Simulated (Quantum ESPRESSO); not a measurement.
Quantum ESPRESSO run on TaAgWO₇ (Imma, 20 atoms in the cell): self-consistent single point.

Level of theory: PBEsol, GBRV 1.5 ultrasoft (PBESOL) pseudopotentials (plane waves; Quantum ESPRESSO).

```
TaAgWO7
1.0
   -3.64200     3.75482     5.26586
    3.64200    -3.75482     5.26586
    3.64200     3.75482    -5.26586
Ta Ag W O
2 2 2 14
Direct
  0.50000   0.50000   0.00000
  0.00000   0.50000   0.50000
  0.00000   0.00000   0.50000
  0.00000   0.50000   0.00000
  0.50000   0.50000   0.50000
  0.50000   0.00000   0.00000
  0.07850   0.82850   0.25000
  0.92150   0.17150   0.75000
  0.44191   0.19191   0.25000
  0.55809   0.80809   0.75000
  0.81681   0.56681   0.25000
  0.18319   0.43319   0.75000
  0.43916   0.55974   0.25398
  0.56084   0.44026   0.74602
  0.80576   0.18518   0.24602
  0.19424   0.81482   0.75398
  0.56084   0.81482   0.12058
  0.43916   0.18518   0.87942
  0.19424   0.44026   0.37942
  0.80576   0.55974   0.62058
```

Reference input (self-consistent single point, DFT, PBEsol, plane waves, GBRV 1.5 ultrasoft (PBESOL) pseudopotentials): ecutwfc = 40 Ry; ecutrho = 320 Ry; occupations = smearing; smearing = cold; degauss = 0.0099958 Ry; K_POINTS = automatic 4 4 4 0 0 0; conv_thr = 1e-10 Ry; mixing_beta = 0.3. This run's input differs from it in these lines:

```diff
@@ -16,3 +16,3 @@
     smearing = 'cold'
-    degauss = 0.0099958
+    degauss = 0.02205
 /
```

Log, with long lists cut:

```
     Self-consistent Calculation

     iteration #  1     ecut=    40.00 Ry     beta= 0.30

     negative rho (up, down):  3.176E-01 0.000E+00

     total energy              =   -1641.96913493 Ry
     estimated scf accuracy    <      10.63666757 Ry

     iteration #  2     ecut=    40.00 Ry     beta= 0.30

     negative rho (up, down):  3.201E-01 0.000E+00

     total energy              =   -1643.88387274 Ry
     estimated scf accuracy    <       2.17910476 Ry

     iteration #  3     ecut=    40.00 Ry     beta= 0.30

     negative rho (up, down):  3.212E-01 0.000E+00

     total energy              =   -1644.19497546 Ry
     estimated scf accuracy    <       1.21730592 Ry

   [... 13 blocks of this kind left out ...]

     iteration # 17     ecut=    40.00 Ry     beta= 0.30

     negative rho (up, down):  3.276E-01 0.000E+00

     total energy              =   -1644.34003953 Ry
     estimated scf accuracy    <          9.1E-10 Ry

     iteration # 18     ecut=    40.00 Ry     beta= 0.30

     negative rho (up, down):  3.276E-01 0.000E+00
     End of self-consistent calculation

     the Fermi energy is     5.9861 ev

!    total energy              =   -1644.34003953 Ry
     estimated scf accuracy    <          6.5E-11 Ry
     smearing contrib. (-TS)   =       0.02242036 Ry
     internal energy E=F+TS    =   -1644.36245989 Ry

     convergence has been achieved in  18 iterations

     negative rho (up, down):  3.276E-01 0.000E+00

     Forces acting on atoms (cartesian axes, Ry/au):

     atom    1 type  1   force =     0.00000000    0.00000000    0.00000000
     atom    2 type  1   force =    -0.00000000   -0.00000000   -0.00000000
     atom    3 type  2   force =    -0.00000000    0.00000000    0.00000000
     atom    4 type  2   force =    -0.00000000    0.00000000    0.00000000
     atom    5 type  3   force =     0.00000000   -0.00000000    0.00000000
   [... lines left out ...]
     Total force =     0.080678     Total SCF correction =     0.000009
   [... lines left out ...]

     negative rho (up, down):  3.276E-01 0.000E+00
          total   stress  (Ry/bohr**3)                   (kbar)     P=      -79.22
  -0.00061574   0.00000000   0.00000000          -90.58        0.00        0.00
   0.00000000  -0.00050541   0.00000000            0.00      -74.35        0.00
   0.00000000   0.00000000  -0.00049454            0.00        0.00      -72.75

   JOB DONE.
```

The run converged in 18 iterations. Against the reference run the free energy goes up by 2.5 meV/atom, the pressure goes from -7.61 to -7.92 GPa and the largest force goes from 0.664 to 0.703 eV/Å.

The starting cell comes from a database of computed structures (which also holds hypothetical and non-ambient phases and stackings), without a prior relaxation at this level. Spin polarisation is off. With a pressure of about -8 GPa the cell is away from its equilibrium volume at this level.

Cost on one core of a shared machine: roughly 20 min.
